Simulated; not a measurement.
For BN (model structure, Pm-3m, No. 221, 2 atoms in the cell), PBEsol (plane waves, PAW) gives:

```
Item                        Value
-------------------  ------------
lattice parameter a       2.300 Å
bulk modulus B0           267 GPa
cohesive energy      3.74 eV/atom
```

### Question
What does r²SCAN (PAW) give for the same quantities?

### Answer

- lattice constant a: 2.313 Å (grows by 0.6 %)
- bulk modulus: 253 GPa (falls by 5.2 %)
- cohesive energy: 2.77 eV/atom (falls by 0.97 eV/atom)

Changes are worked out from the printed values.

Unless a cell is named, each level is at its own relaxed cell (PBEsol 6.09, r²SCAN 6.19 Å³/atom).

Caveats: the bulk modulus is −V dP/dV from two relaxed cells at ±2 % in volume (PBEsol, r²SCAN). The program's density-functional and Hartree–Fock values are scalar-relativistic unless marked +SOC, with PAW data made under PBE.

A model structure was made by putting elements into a prototype or built by hand; it is no filed structure, need not be a known phase, and can be a saddle point held by its symmetry.
